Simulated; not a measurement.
The reference is Te (space group P3_121, No. 152; a = 4.624 Å, c = 5.904 Å; made of chains).

The other end (x = 1) is Se (space group P3_121, No. 152; made of chains): 29.24 Å³/atom, gap 1.33 eV.

Calculations: r2SCAN, spin-orbit coupling left out, earlier PAW set.

Base values:

| Item | Result |
|---|---|
| Electron mass | 0.088 mₑ along c, 0.11 mₑ across (at H) |
| Band gap | 0.54 eV |

Now apply this change: Se replaces 50.0 % of the Te, ordered in a cell of 6 atoms (starting symmetry P3_221) and fully relaxed.

Tabulated Pauling electronegativity and covalent radius: Te 2.10, 1.38 Å; Se 2.55, 1.20 Å.

Starting cell:

```yaml
crystal:
  lattice:
    - [-2.23305, -3.86775, 0.00000]
    - [-2.23305, 3.86775, 0.00000]
    - [0.00000, 0.00000, -11.40661]
  atoms:
    - { symbol: Se, position: [0.74656, 0.74656, 0.83333] }
    - { symbol: Te, position: [0.74656, 0.74656, 0.33333] }
    - { symbol: Te, position: [0.00000, 0.25344, 0.66667] }
    - { symbol: Se, position: [0.00000, 0.25344, 0.16667] }
    - { symbol: Te, position: [0.25344, 0.00000, 0.00000] }
    - { symbol: Se, position: [0.25344, 0.00000, 0.50000] }
```

### Question
Predict the new mixing energy.

### Answer
The mixing energy is -13 meV/atom.

### Question
What happens to the gap character?

### Answer
The gap character (in this cell's own zone, which can be folded) comes out as indirect, M–K (60 % along) → A.

### Question
Estimate the effect on the electron mass.

### Answer
The electron mass changes from 0.088 mₑ along c, 0.11 mₑ across (at H) to 1.8 mₑ along k, 0.53 mₑ across (at A).

### Question
Predict the new band gap.

### Answer
The band gap increases by 0.36 eV, from 0.54 eV to 0.90 eV.

These are small ordered cells, not random alloys; other orderings at the same x differ. With Te present, leaving out spin-orbit coupling can change the band edges. Effective masses come from finite differences of ±0.01 Å⁻¹. Along k means along the line from Γ to the band edge. Whether these cells are dynamically stable was not tested. No dispersion term is included, though the crystal is made of layers, chains or molecules, so its spacings can come out too wide. Labels are those of the standard path for the cell's own space group.
